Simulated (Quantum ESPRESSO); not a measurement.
Output of a Quantum ESPRESSO run (abridged):

```
     Message from routine setup:
     using ibrav=0 with symmetry is DISCOURAGED, use correct ibrav instead
     G-vector sticks info
     --------------------
     sticks:   dense  smooth     PW     G-vecs:    dense   smooth      PW
     Sum        1573    1573    439                94399    94399   13937

     bravais-lattice index     =            0
     lattice parameter (alat)  =       8.7177  a.u.
     unit-cell volume          =    1077.1051 (a.u.)^3
     number of atoms/cell      =            4
     number of atomic types    =            1
     number of electrons       =        36.00
     number of Kohn-Sham states=           22
     kinetic-energy cutoff     =      75.0000  Ry
     charge density cutoff     =     300.0000  Ry
     scf convergence threshold =      1.0E-09
     mixing beta               =       0.4000
     number of iterations used =            8  plain     mixing
     Exchange-correlation= PBE
                           (   1   4   3   4   0   0   0)

     crystal axes: (cart. coord. in units of alat)
               a(1) = (   1.000000   0.000000   0.000000 )
               a(2) = (  -0.500000   0.866025   0.000000 )
               a(3) = (   0.000000   0.000000   1.877246 )

     reciprocal axes: (cart. coord. in units 2 pi/alat)
               b(1) = (  1.000000  0.577350 -0.000000 )
               b(2) = (  0.000000  1.154701  0.000000 )
               b(3) = (  0.000000 -0.000000  0.532695 )

     ./Na_ONCV_PBE-1.0.oncvpsp.upf
     Pseudo is Norm-conserving, Zval =  9.0
     Using radial grid of 1992 points,  4 beta functions with:

     atomic species   valence    mass     pseudopotential
     Na                9.00    22.98980     Na( 1.00)

     24 Sym. Ops., with inversion, found (12 have fractional translation)

   Cartesian axes

     site n.     atom                  positions (alat units)
         1        Na     tau(   1) = (   0.5000000   0.2886751   1.4079345  )
         2        Na     tau(   2) = (   0.0000000   0.5773503   0.4693115  )
         3        Na     tau(   3) = (   0.0000000   0.0000000   0.0000000  )
         4        Na     tau(   4) = (   0.0000000   0.0000000   0.9386230  )

     number of k points=    14  Fermi-Dirac smearing, width (Ry)=  0.0073
                       cart. coord. in units 2pi/alat
        k(    1) = (   0.0000000   0.0000000   0.0000000), wk =   0.0185185
        k(    2) = (   0.0000000   0.0000000   0.1775651), wk =   0.0370370
        k(    3) = (   0.0000000   0.1924501   0.0000000), wk =   0.1111111
   [... 11 lines left out ...]

     Dense  grid:    94399 G-vectors     FFT dimensions: (  50,  50,  96)

     Initial potential from superposition of free atoms

     starting charge      35.9749, renormalised to      36.0000

     Self-consistent Calculation

     iteration #  1     ecut=    75.00 Ry     beta= 0.40
     Davidson diagonalization with overlap
     ethr =  1.00E-02,  avg # of iterations =  4.3

     Threshold (ethr) on eigenvalues was too large:
     Diagonalizing with lowered threshold

     Davidson diagonalization with overlap
     ethr =  9.19E-06,  avg # of iterations =  6.2

     total energy              =    -340.75815218 Ry
     estimated scf accuracy    <       0.00391027 Ry

     iteration #  2     ecut=    75.00 Ry     beta= 0.40
     Davidson diagonalization with overlap
     ethr =  1.09E-05,  avg # of iterations =  1.1

     total energy              =    -340.75793948 Ry
     estimated scf accuracy    <       0.00116700 Ry

     iteration #  3     ecut=    75.00 Ry     beta= 0.40
     Davidson diagonalization with overlap
     ethr =  3.24E-06,  avg # of iterations =  2.0

     total energy              =    -340.75802132 Ry
     estimated scf accuracy    <       0.00005201 Ry

   [... 3 blocks of this kind left out ...]

     iteration #  7     ecut=    75.00 Ry     beta= 0.40
     Davidson diagonalization with overlap
     ethr =  6.92E-11,  avg # of iterations =  2.2

     total energy              =    -340.75802857 Ry
     estimated scf accuracy    <          1.4E-09 Ry

     iteration #  8     ecut=    75.00 Ry     beta= 0.40
     Davidson diagonalization with overlap
     ethr =  3.88E-12,  avg # of iterations =  2.8

     End of self-consistent calculation

          k = 0.0000 0.0000 0.0000 ( 11781 PWs)   bands (ev):

   -51.5932 -51.5930 -51.5394 -51.5394 -23.5447 -23.5391 -23.5284 -23.5284
   -23.5243 -23.5243 -23.4808 -23.4778 -23.4778 -23.4738 -23.4738 -23.4702
    -1.5139   0.5128   0.5237   6.1109   6.1535   7.2212

          k = 0.0000 0.0000 0.1776 ( 11745 PWs)   bands (ev):

   -51.5931 -51.5930 -51.5393 -51.5393 -23.5435 -23.5407 -23.5274 -23.5274
   -23.5254 -23.5254 -23.4780 -23.4767 -23.4767 -23.4748 -23.4748 -23.4727
    -1.2844  -0.6016   2.0496   3.9531   7.4126   7.4127

   [... 12 blocks of this kind left out ...]

     the Fermi energy is     1.6415 ev

!    total energy              =    -340.75802857 Ry
     estimated scf accuracy    <          1.2E-10 Ry
     smearing contrib. (-TS)   =      -0.00415587 Ry
     internal energy E=F+TS    =    -340.75387269 Ry

     The total energy is F=E-TS. E is the sum of the following terms:
     one-electron contribution =    -290.26029329 Ry
     hartree contribution      =     141.81863361 Ry
     xc contribution           =     -50.08975202 Ry
     ewald contribution        =    -142.22246098 Ry

     convergence has been achieved in   8 iterations

     Forces acting on atoms (cartesian axes, Ry/au):

     atom    1 type  1   force =     0.00000000   -0.00000000   -0.00000000
   [... zero for the other atoms too ...]

     Total force =     0.000000     Total SCF correction =     0.000000

          total   stress  (Ry/bohr**3)                   (kbar)     P=       -0.37
  -0.00003422   0.00000000  -0.00000000           -5.03        0.00       -0.00
   0.00000000  -0.00003422   0.00000000            0.00       -5.03        0.00
  -0.00000000   0.00000000   0.00006092           -0.00        0.00        8.96

   JOB DONE.
```

Q: What input produced this log?

A: Other spellings and defaults could give the same log, and not every line can be read from it. The input that was run (DFT, PBE, plane waves, SSSP 1.1.2 precision (PBE) pseudopotentials):

```fortran
&CONTROL
 calculation = 'scf',
 outdir = './tmp/',
 pseudo_dir = './',
 tprnfor = .true.,
 tstress = .true.,
/
&SYSTEM
 ibrav = 0,
 nat = 4,
 ntyp = 1,
 ecutwfc = 75,
 occupations = 'smearing',
 smearing = 'fd',
 degauss = 0.0073499,
/
&ELECTRONS
 conv_thr = 1.0d-9,
 mixing_beta = 0.4,
/
ATOMIC_SPECIES
Na    22.9898  Na_ONCV_PBE-1.0.oncvpsp.upf
CELL_PARAMETERS {angstrom}
   4.6132099694     0.0000000000     0.0000000000
  -2.3066049847     3.9951570265     0.0000000000
   0.0000000000     0.0000000000     8.6601300000
ATOMIC_POSITIONS {angstrom}
Na    2.3066049847    1.3317190088    6.4950975000
Na    0.0000000000    2.6634380177    2.1650325000
Na    0.0000000000    0.0000000000    0.0000000000
Na    0.0000000000    0.0000000000    4.3300650000
K_POINTS {automatic}
6 6 3  0 0 0
```

The starting cell comes from a database of computed structures (which also holds hypothetical and non-ambient phases and stackings), without a prior relaxation at this level.
